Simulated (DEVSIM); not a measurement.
Device: Au/Ta2O5/n-GaAs capacitor, at 300 K.

| layer (left to right) | material | thickness (nm) | Nd (cm⁻³) |
|---|---|---|---|
| 1 | Ta2O5 | 21.0 | - |
| 2 | GaAs | 16000 | 1.6e15 |

Metal gate on the left, work function 5.1 eV. Fixed charge at the semiconductor interface -4.8e11 cm⁻² (in units of +e); no interface traps.

This is a model device: material constants are rounded textbook-type values typed into the input, and sizes, dopings and lifetimes were drawn at random. Values at 300 K.

| parameter | Ta2O5 | GaAs |
|---|---|---|
| gap (eV) | 4.4 | 1.424 |
| affinity (eV) | 3.3 | 4.07 |
| permittivity | 24 | 12.9 |
| Nc (cm⁻³) | - | 4.7e17 |
| Nv (cm⁻³) | - | 9e18 |

Model (solved in DEVSIM): 1D Poisson equation in equilibrium, Boltzmann statistics, complete ionisation; no quantum confinement or tunnelling. Metal contacts follow the ideal Schottky-Mott rule: no Fermi-level pinning, no interface dipoles.

The substrate doping was swept, all else fixed.

```tsv
substrate doping (cm^-3)	threshold voltage (band bending 2φF) (V)	minimum of the low-frequency capacitance (μF/cm²)	flat-band voltage (V)
8e13	-0.02	0.00314	0.88
1.6e14	-0.04	0.00437	0.90
3.2e14	-0.06	0.00610	0.92
8e14	?	?	0.94
1.6e15	-0.12	0.0127	0.96
3.2e15	-0.15	0.0176	0.98
```

Task: Complete the blanks.

Result: 
- 8e14, threshold voltage (band bending 2φF) (V): -0.09
- 8e14, minimum of the low-frequency capacitance (μF/cm²): 0.00918
